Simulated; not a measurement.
The reference is BeS in the zinc blende structure (space group F-43m, No. 216).

```yaml
crystal:
  lattice:
    - [0.00000, 2.41904, 2.41904]
    - [2.41904, 0.00000, 2.41904]
    - [2.41904, 2.41904, 0.00000]
  atoms:
    - { symbol: Be, position: [0.00000, 0.00000, 0.00000] }
    - { symbol: S, position: [0.25000, 0.25000, 0.25000] }
```

Cartesian axes are those of the cell as printed.

Method: PBEsol, PAW, 420 eV (scalar-relativistic without spin-orbit coupling).

Strains are applied to the cell and any free atomic positions relax; under biaxial strain the out-of-plane vector relaxes too.

One change was made to it. Results:

The band gap shrinks by 0.14 eV (2.91 eV → 2.77 eV); the energy goes up by 5.9 meV/atom.

**Question.** Which change produced these results?
(A) biaxial strain +2.50 %, plane normal [111], relaxed out of plane
(B) biaxial strain −1.67 %, plane normal [111], relaxed out of plane
(C) biaxial strain +2.08 %, plane normal [111], relaxed out of plane
(D) biaxial strain −1.25 %, plane normal [111], relaxed out of plane
(E) biaxial strain −2.08 %, plane normal [111], relaxed out of plane

**Answer.** B, biaxial strain −1.67 %, plane normal [111], relaxed out of plane. For comparison, the energy relative to the base in the other runs: biaxial strain +2.50 %, plane normal [111], relaxed out of plane gives +12 meV/atom; biaxial strain +2.08 %, plane normal [111], relaxed out of plane gives +8.5 meV/atom; biaxial strain −2.08 %, plane normal [111], relaxed out of plane gives +9.3 meV/atom; biaxial strain −1.25 %, plane normal [111], relaxed out of plane gives +3.3 meV/atom.

No phonon test of stability was made.
